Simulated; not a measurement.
A periodic model of amorphous Al28O44Hf:

```
Al28HfO44
1.0
    8.95758    -0.14045    -0.03552
   -0.14045     9.53252     0.01551
   -0.03552     0.01551     9.30653
Al O Hf
28 44 1
Direct
  0.50146   0.19654   0.67718
  0.89967   0.19643   0.88274
  0.33390   0.15178   0.38397
  0.08836   0.81669   0.82761
  0.58392   0.33955   0.35223
  0.11450   0.06357   0.10084
  0.14108   0.13626   0.69991
  0.57073   0.89200   0.53810
  0.70606   0.92676   0.80696
  0.44213   0.70600   0.81353
  0.01398   0.48671   0.95151
  0.05693   0.67566   0.39951
  0.32082   0.39929   0.81310
  0.79403   0.14606   0.54541
  0.23309   0.85608   0.54948
  0.03045   0.50680   0.64062
  0.85362   0.72594   0.64233
  0.68168   0.43946   0.62670
  0.71199   0.06753   0.13026
  0.92950   0.78550   0.09777
  0.56734   0.76670   0.07110
  0.68920   0.64475   0.33272
  0.42365   0.63430   0.52541
  0.40760   0.89438   0.26705
  0.06085   0.28579   0.38578
  0.20392   0.69675   0.07232
  0.26895   0.35415   0.13694
  0.91797   0.97132   0.37028
  0.64512   0.48720   0.22799
  0.54108   0.75894   0.39185
  0.89342   0.86750   0.78023
  0.55282   0.85120   0.90164
  0.57239   0.51657   0.48463
  0.49409   0.21461   0.48797
  0.05705   0.69767   0.21262
  0.74591   0.73266   0.15756
  0.55676   0.59768   0.96062
  0.83937   0.53420   0.69074
  0.25725   0.71781   0.88545
  0.90132   0.98281   0.17671
  0.27719   0.03850   0.21846
  0.10919   0.25039   0.19924
  0.74400   0.97421   0.46152
  0.65218   0.23463   0.18157
  0.60460   0.33482   0.77023
  0.66797   0.77655   0.66285
  0.40557   0.79492   0.64036
  0.32089   0.22303   0.74493
  0.06126   0.69490   0.64844
  0.08420   0.15219   0.92909
  0.06806   0.87795   0.43415
  0.38667   0.96811   0.44889
  0.75623   0.07521   0.94080
  0.05303   0.46143   0.45719
  0.09846   0.88553   0.02031
  0.38090   0.32509   0.28780
  0.85335   0.68332   0.44118
  0.74259   0.31861   0.49706
  0.85610   0.36578   0.96221
  0.11685   0.42776   0.79200
  0.18302   0.19125   0.50329
  0.17286   0.49977   0.06978
  0.97134   0.66450   0.94833
  0.57187   0.94474   0.17036
  0.39887   0.53912   0.70667
  0.37882   0.74638   0.15163
  0.25425   0.68367   0.44197
  0.39793   0.35102   0.98901
  0.62074   0.05003   0.67811
  0.93246   0.17706   0.69287
  0.92352   0.15395   0.39815
  0.17391   0.95411   0.70557
  0.62514   0.40585   0.02272
```

Methods: PBE, scalar-relativistic without spin-orbit coupling; r2SCAN, scalar-relativistic without spin-orbit coupling; HSE06, scalar-relativistic without spin-orbit coupling. Neutral PBE cell, which sets geometry, pressure and energy: sampling: a 2×2×2 Γ-centred mesh; Fermi-Dirac width 0.02 eV; no spin polarisation. Exact exchange is cut at the faces of this 9 Å cell, which leaves hybrid gaps a finite-size error.

The cell was made by melting and quenching with the CHGNet potential and then relaxed with DFT. O atoms were pushed apart under 1.9 Å during the dynamics, to hinder bonds among them. The hot cell started wider than the set density and was brought back towards it in steps. It is the lowest in DFT energy of 2 quenches. It is a model cell: composition and starting density were chosen by hand, and all elements were melted together. No dispersion term was used. Its density started from a set value of 3.39 and ended at 3.42 g/cm³. Cooling (nominally 410 K/ps over its main leg) ran many orders faster than in experiment, which tends to leave more defects and strain. One small periodic cell is one sample of the glass; other quenches scatter about these values. Volume and shape were free in the relaxation.

### Question
Give the pressure, the energy against reference phases and the spacing of the highest filled and lowest empty levels.

### Answer

| Property | Result |
|---|---|
| Pressure on a 2×2×2 Γ-centred mesh | 0.06 GPa |
| Largest force and stress component on that mesh (the relaxation ran on the zone centre alone) | 0.04 eV/Å and 0.1 GPa |
| Energy relative to corundum + HfO2 (P2_1/c) (lowest mix at this level among the phases computed, not always the ambient ones) | 0.171 eV/atom |
| Gap on a 2×2×2 Γ-centred mesh (PBE) | 3.69 eV |
| Gap at the zone centre (PBE) | 3.71 eV |
| Gap at the zone centre (r2SCAN) | 4.36 eV |
| Gap at the zone centre (HSE06) | 5.44 eV |
| Distance between the nearest levels spread over more than a fifth of the atoms or a third of the atoms of their main element (six at least) (PBE, zone centre) | 3.71 eV |

### Question
At PBE and the zone centre, how localised are the states just below and above the Fermi level (participation number: the atoms over which a state spreads)?

### Answer
The highest filled state is spread over 17.2 atoms' worth, largest on O61, with weights by element (charge in smoothed Voronoi cells) O 0.96, Al 0.04, Hf 0.00. The lowest empty state is spread over 62.5 atoms' worth, largest on Hf73, with weights by element (charge in smoothed Voronoi cells) O 0.59, Al 0.38, Hf 0.03.

Neighbours within Al-Al 2.66 Å, Al-O 2.44 Å, Al-Hf 3.00 Å, O-O 1.58 Å, O-Hf 2.65 Å, Hf-Hf 3.34 Å count as bonded. Two cations that share two anions don't count as bonded, nor two that share one unless they lie closer than Al-Al 2.59 Å, Al-Hf 2.92 Å, Hf-Hf 3.25 Å.

Added carriers, by PBE, scalar-relativistic without spin-orbit coupling on the zone centre alone. Charged cells keep the cell fixed and stand in a uniform background, with no image correction, at a width of 0.01 eV; where the count is odd the moment is locked at 1 μB, unless the neutral cell bore moments. Each starts from the undistorted neutral geometry alone. PBE's self-interaction favours spread-out carriers, so it can miss traps that a hybrid finds.

### Question
What happens at PBE when the cell takes an extra electron and the atoms relax?

### Answer
Relaxation lowers the charged cell by 0.02 eV. The largest moves are O62 0.03 Å, Al11 0.03 Å, O60 0.02 Å, O35 0.02 Å. The level that holds the added charge spreads over 61.7 atoms' worth, most on Hf73 (weight 0.03): a carrier spread over the cell. No bond crosses its cut-off with a change of over 0.15 Å (metal-metal contacts aside). Made neutral again at that geometry, the cell lies +0.02 eV from the neutral start.

### Question
What happens at PBE when the cell takes a hole and the atoms relax?

### Answer
Relaxation lowers the charged cell by 0.15 eV. The largest moves are Al7 0.26 Å, O71 0.24 Å, O34 0.16 Å, O58 0.13 Å. The level that was emptied spreads over 4.7 atoms' worth, most on O61 (weight 0.36): a localised (trapped) carrier, which neighbours of that atom can share. No bond crosses its cut-off with a change of over 0.15 Å (metal-metal contacts aside). Made neutral again at that geometry, the cell lies +0.81 eV from the neutral start.
